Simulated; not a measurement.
A junction of SrHfO3 and BaHfO3 (cubic perovskite type) with the (001) plane, the lattice of BaHfO3, plain interfaces has a valence offset of -0.16 eV and a conduction offset of -0.22 eV (BaHfO3 less SrHfO3; cell of 4/4 layers).

Plane-wave PAW runs of the program at 420 eV without spin–orbit coupling: superlattices relaxed at PBE give the line-up of the potential, and HSE06 the edges of the strained bulks, on coarser meshes and at the points of PBE's edges. Conduction edges are the lowest valleys, and lattices are PBE's, which mostly lie over measured ones. Materials are held in the type named, stable or not.

The perovskites are held untilted by symmetry.

The pair is picked from cases where an offset moves by 0.05 eV or more; larger jumps than 0.2 eV per 1 % of strain, or 0.6 eV, are left out as doubtful line-ups.

Question: How do they change on going to the lattice of KTaO3, all else kept?

Answer: The valence offset stays within 0.05 eV, at -0.14 eV, and the conduction offset moves by -0.13 eV to -0.35 eV.
